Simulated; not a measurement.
We consider spinel CdAl2O4, described by PBE+SOC (PAW).

Numerical settings: plane-wave cutoff 520 eV, 8×8×8 k mesh, Fermi–Dirac smearing 0.01 eV, PAW data made under PBE.

Cell (measured lattice):

```
Al2CdO4
1.0
    0.00000     4.17750     4.17750
    4.17750     0.00000     4.17750
    4.17750     4.17750     0.00000
Al Cd O
4 2 8
Direct
  0.62500   0.12500   0.62500
  0.12500   0.62500   0.62500
  0.62500   0.62500   0.12500
  0.62500   0.62500   0.62500
  0.00000   0.00000   0.00000
  0.25000   0.25000   0.25000
  0.39487   0.81539   0.39487
  0.43461   0.85513   0.85513
  0.39487   0.39487   0.81539
  0.85513   0.43461   0.85513
  0.39487   0.39487   0.39487
  0.85513   0.85513   0.85513
  0.81539   0.39487   0.39487
  0.85513   0.85513   0.43461
```

Question: Estimate the band gap that the calculation returns.

Answer: 
- band gap: 2.90 eV (direct)

Note: cell and atoms aren't relaxed at this level (largest force component 0.02 eV/Å, pressure 7.3 GPa).

Computing time: roughly 11 core-minutes.
